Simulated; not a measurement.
A computed series for Al2Cu: response to strain

Base system: Al₂Cu (space group I4/mcm, No. 140).

```
CELL_PARAMETERS angstrom
     -3.02971     3.02971     2.43697
      3.02971    -3.02971     2.43697
      3.02971     3.02971    -2.43697
ATOMIC_POSITIONS crystal
  Al 0.65828 0.15828 0.81655
  Al 0.84172 0.65828 0.50000
  Al 0.15828 0.34172 0.50000
  Al 0.34172 0.84172 0.18345
  Cu 0.25000 0.25000 0.00000
  Cu 0.75000 0.75000 0.00000
```

Cartesian axes are those of the cell as printed.

Strains are applied to the cell and any free atomic positions relax.

Levels (PAW, earlier PAW set): PBE (420 eV, spin-orbit coupling left out); r2SCAN (500 eV, scalar-relativistic without spin-orbit coupling).

The base cell above is that of PBE; each level relaxes its own structures.

Notes on the quantities. energy relative to the base: free energy F.

| case | energy relative to the base, PBE | energy relative to the base, r2SCAN |
|---|---|---|
| isotropic strain +4.31 % | +67 meV/atom | +73 meV/atom |
| uniaxial strain ε_xx = −0.36 % | +0.1 meV/atom | +0.1 meV/atom |
| tensor shear ε_yz = −3.79 % | +8.2 meV/atom | +8.2 meV/atom |

The two levels differ by at most about 6.7 meV/atom. They put the cases in the same order.

Without a gap, meshes like the base's 12×12×12 leave anisotropic stresses uncertain by several tenths of a GPa, and small strain energies with them. Stability against distortions was not tested. All final runs are without spin polarisation.
